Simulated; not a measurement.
Start from TiC in the rock salt structure (space group Fm-3m, No. 225; a = 4.3327 Å; relaxed with 0.1 eV smearing). Axes: x, y, z lie along the cube axes.

(Cell as relaxed with PBE.)

Levels (PAW, earlier PAW set): PBE (420 eV, without spin-orbit coupling); r2SCAN (500 eV, without spin-orbit coupling).

Each level relaxes its own structure.

```
base                      PBE    r2SCAN
-------------------  --------  --------
volume per atom      10.17 Å³  10.14 Å³
lattice parameter a   4.333 Å   4.329 Å
band gap                 zero      zero
```

Now apply this change: uniaxial strain ε_yy = +1.39 %, all other strain components held at zero, atoms relaxed at fixed cell.

```json
[
 {"quantity": "energy relative to the base (free energy F)", "PBE": "+3.0 meV/atom", "r2SCAN": "+3.1 meV/atom"},
 {"quantity": "stress (xx, yy, zz, yz, xz, xy; compression positive)", "PBE": "(-1.6, -6.5, -1.6, 0.0, 0.0, 0.0) GPa", "r2SCAN": "(-1.7, -6.8, -1.7, 0.0, 0.0, 0.0) GPa"}
]
```

The two differ in detail. Neither level is exact; r2SCAN is the comparison here, not a measurement.

Stability against distortions was not tested. The final runs are not spin-polarised.
